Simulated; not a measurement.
Starting geometry of a relaxation of a model of amorphous Si$_{48}$, as a machine-learned potential (CHGNet) and a short ab initio anneal left it, thermal displacements included (the thermostat lags, so the frame can be far hotter than the set 300 K). It is a model cell: composition and starting density were chosen by hand, and all elements were melted together.

```
CELL_PARAMETERS angstrom
      9.77324     0.00000     0.00000
      0.00000     9.77324     0.00000
      0.00000     0.00000     9.77324
ATOMIC_POSITIONS crystal
  Si 0.83845 0.92002 0.52953
  Si 0.42229 0.12980 0.70363
  Si 0.35369 0.35788 0.65067
  Si 0.77123 0.06952 0.13565
  Si 0.21181 0.01813 0.16243
  Si 0.60321 0.30081 0.85836
  Si 0.46001 0.82901 0.73954
  Si 0.58282 0.14057 0.26090
  Si 0.10075 0.67542 0.75616
  Si 0.15895 0.44930 0.76370
  Si 0.22378 0.13885 0.94815
  Si 0.13168 0.77276 0.10018
  Si 0.06953 0.08743 0.35151
  Si 0.69679 0.66696 0.51786
  Si 0.24682 0.00180 0.53243
  Si 0.31491 0.44842 0.12318
  Si 0.43375 0.96538 0.37342
  Si 0.76055 0.41626 0.57711
  Si 0.75680 0.75001 0.95393
  Si 0.56030 0.64294 0.86261
  Si 0.93688 0.69784 0.54464
  Si 0.43055 0.73311 0.26071
  Si 0.92955 0.21508 0.04500
  Si 0.79676 0.40548 0.94738
  Si 0.59422 0.88818 0.55565
  Si 0.11903 0.38897 0.99566
  Si 0.00750 0.37935 0.60105
  Si 0.92113 0.16309 0.65941
  Si 0.65853 0.97363 0.94873
  Si 0.26504 0.76870 0.61765
  Si 0.40427 0.96005 0.92262
  Si 0.69693 0.11636 0.73464
  Si 0.61030 0.57822 0.29645
  Si 0.56796 0.47496 0.70950
  Si 0.94268 0.58233 0.03796
  Si 0.06935 0.32786 0.37019
  Si 0.05468 0.66367 0.32618
  Si 0.02060 0.07017 0.85134
  Si 0.28789 0.63125 0.41666
  Si 0.79999 0.68095 0.20348
  Si 0.90374 0.92476 0.28404
  Si 0.98765 0.83136 0.91460
  Si 0.29908 0.37663 0.40530
  Si 0.34358 0.67941 0.03767
  Si 0.88318 0.41639 0.21459
  Si 0.47270 0.26170 0.08072
  Si 0.60869 0.47835 0.06248
  Si 0.66716 0.36020 0.34941
```

Level of theory: PBE, scalar-relativistic without spin-orbit coupling (plane waves to 420 eV, PAW). Sampling: one k-point at (1/4, 1/4, 1/4); Fermi-Dirac width 0.05 eV; no spin polarisation. The cell may change its volume and shape.

Neighbours within Si-Si 2.64 Å count as bonded.

What does the relaxation do?

The energy falls by 134 meV/atom in 27 steps, and the largest force component goes from 1.48 to 0.027 eV/Å. The run converged. The volume changes by +1.5 %, to 947.9 Å³ (the energy change holds a step of up to some meV/atom where a fresh plane-wave basis is taken at the new cell). Stress components of up to 0.0 GPa stay. Mean coordination at one set of cut-offs (metal atoms count anions alone where O, N, F or Cl are present): Si 3.75 to 4.00. A later run seeded with moments lost them.

Which 12 atoms move most, and how (Å, apart from the cell's own change and a common shift)?


| atom | dx | dy | dz |
|---|---|---|---|
| Si35 | -0.13 | -1.18 | 0.05 |
| Si24 | 0.13 | -0.73 | -0.54 |
| Si45 | 0.13 | -0.87 | 0.22 |
| Si40 | 0.51 | -0.03 | -0.68 |
| Si31 | 0.17 | 0.69 | -0.46 |
| Si37 | -0.25 | 0.72 | -0.28 |
| Si27 | -0.62 | -0.27 | 0.43 |
| Si43 | -0.41 | 0.61 | -0.21 |
| Si23 | -0.45 | -0.51 | 0.16 |
| Si46 | 0.34 | 0.52 | 0.19 |
| Si4 | -0.37 | -0.39 | 0.25 |
| Si33 | 0.52 | 0.20 | -0.20 |
